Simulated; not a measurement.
Start of a relaxation of (AlSb)6/(InAs)6 zinc blende (001) superlattice on InP -2.0%:

```xyz
24
Lattice="4.1305 0.0000 0.0000 0.0000 4.1305 0.0000 0.0000 0.0000 38.7830" Properties=species:S:1:pos:R:3 pbc="T T T"
Al     0.0000     0.0000     0.0000
Sb     2.0652     0.0000     1.6244
Al     2.0652     2.0652     3.2489
Sb     0.0000     2.0652     4.8734
Al     0.0000     0.0000     6.4978
Sb     2.0652     0.0000     8.1222
Al     2.0652     2.0652     9.7467
Sb     0.0000     2.0652    11.3712
Al     0.0000     0.0000    12.9956
Sb     2.0652     0.0000    14.6201
Al     2.0652     2.0652    16.2445
Sb     0.0000     2.0652    17.8690
In     0.0000     0.0000    19.4849
As     2.0652     0.0000    21.0924
In     2.0652     2.0652    22.6998
As     0.0000     2.0652    24.3073
In     0.0000     0.0000    25.9148
As     2.0652     0.0000    27.5222
In     2.0652     2.0652    29.1297
As     0.0000     2.0652    30.7371
In     0.0000     0.0000    32.3446
As     2.0652     0.0000    33.9521
In     2.0652     2.0652    35.5595
As     0.0000     2.0652    37.1670
```

These are PBE (plane waves to 420 eV, PAW) values and carry that method's errors. Scalar-relativistic, without spin–orbit coupling. Its k-point mesh 8×8×1, Fermi–Dirac width 0.01 eV.

Held fixed: cell quantities a, b, angles; free forces relaxed under 0.02 eV/Å.

Question: What does it relax into, and how much energy is released?

Answer: The energy falls by 0.396 eV, and the end has space group Pmm2, which the start had and the run cannot lower.

```xyz
24
Lattice="4.1305 0.0000 0.0000 0.0000 4.1305 0.0000 0.0000 0.0000 39.3243" Properties=species:S:1:pos:R:3 pbc="T T T"
Al     0.0000     0.0000    -0.0923
Sb     2.0652     0.0000     1.5536
Al     2.0652     2.0652     3.1935
Sb     0.0000     2.0652     4.8368
Al     0.0000     0.0000     6.4777
Sb     2.0652     0.0000     8.1208
Al     2.0652     2.0652     9.7629
Sb     0.0000     2.0652    11.4067
Al     0.0000     0.0000    13.0504
Sb     2.0652     0.0000    14.6944
Al     2.0652     2.0652    16.3440
Sb     0.0000     2.0652    17.9673
In     0.0000     0.0000    19.8449
As     2.0652     0.0000    21.4717
In     2.0652     2.0652    23.1146
As     0.0000     2.0652    24.7470
In     0.0000     0.0000    26.3864
As     2.0652     0.0000    28.0197
In     2.0652     2.0652    29.6569
As     0.0000     2.0652    31.2904
In     0.0000     0.0000    32.9253
As     2.0652     0.0000    34.5594
In     2.0652     2.0652    36.1909
As     0.0000     2.0652    37.8439
```
